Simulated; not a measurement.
The slab is alpha-Al2O3(0001), fully hydroxylated, (sqrt3 x sqrt3)R30 cell, 3 oxygen layers, lowest OH layer fixed; cell 8.3 x 8.3 Å at 120°; about 4 Å thick over its heavy atoms, 18 atoms held. The numbers are results of PBE-D3(BJ) (plane waves to 420 eV, PAW), not measurements. k mesh 1 x 1 x 1. The slab states were run without spin polarisation. Results hold for this slab, coverage and mesh. Electronic energies at 0 K: ends relaxed, saddle points by climbing-image NEB or a search from the band's top, no zero-point energy. A partial Hessian shows a single imaginary mode at the top, within the atoms moved. The ends were relaxed from one prepared geometry each; the start keeps a soft imaginary mode (68 cm⁻¹) in its partial Hessian, so it isn't shown to be a true minimum.

Consider this step: H2O attacks the fragment of SiH4 (twice exchanged) and H2 forms, starting from the surface left by an earlier step (the surface fragment of SiH4 exchanges a second ligand with a neighbouring O-H group), after H2 has left.

Start:

```
atom     x (Å)   y (Å)  z (Å)
------  ------  ------  -----
O(1)    -1.890   2.790  6.392
O(3)    -3.869   4.223  6.275
O(7)    -4.071   1.250  6.155
H(54)   -1.572   5.225  7.052
H(55)   -4.664   2.030  6.114
H(56)   -6.623   3.028  7.081
Si(a0)  -2.988   3.468  7.423
H(a2)   -2.271   4.421  8.345
H(a3)   -3.783   2.591  8.316
O(c0)   -2.994  -0.061  8.585
H(c1)   -3.467   0.551  7.983
H(c2)   -3.388  -0.909  8.311
```

End:

```
atom     x (Å)  y (Å)  z (Å)
------  ------  -----  -----
O(1)    -1.885  2.806  6.365
O(3)    -3.867  4.215  6.292
O(7)    -4.098  1.272  6.122
H(54)   -1.595  5.288  7.058
H(55)   -4.673  2.060  6.008
H(56)   -6.557  3.001  7.080
Si(a0)  -2.967  3.465  7.436
H(a2)   -2.307  4.419  8.376
H(a3)   -6.206  3.096  9.097
O(c0)   -3.717  2.428  8.462
H(c1)   -6.957  3.162  9.139
H(c2)   -4.000  1.647  7.931
```

Give the geometry at the top of the path.


```csv
atom,x (Å),y (Å),z (Å)
O(1),-1.91,2.83,6.34
O(3),-3.85,4.20,6.26
O(7),-4.10,1.27,6.13
H(54),-1.56,5.22,7.06
H(55),-4.69,2.05,6.03
H(56),-6.53,3.05,7.07
Si(a0),-3.02,3.45,7.48
H(a2),-2.22,4.31,8.39
H(a3),-4.46,3.63,8.50
O(c0),-3.19,1.89,8.46
H(c1),-4.07,2.61,8.74
H(c2),-3.59,1.28,7.76
```
It lies 1.12 eV over the start.
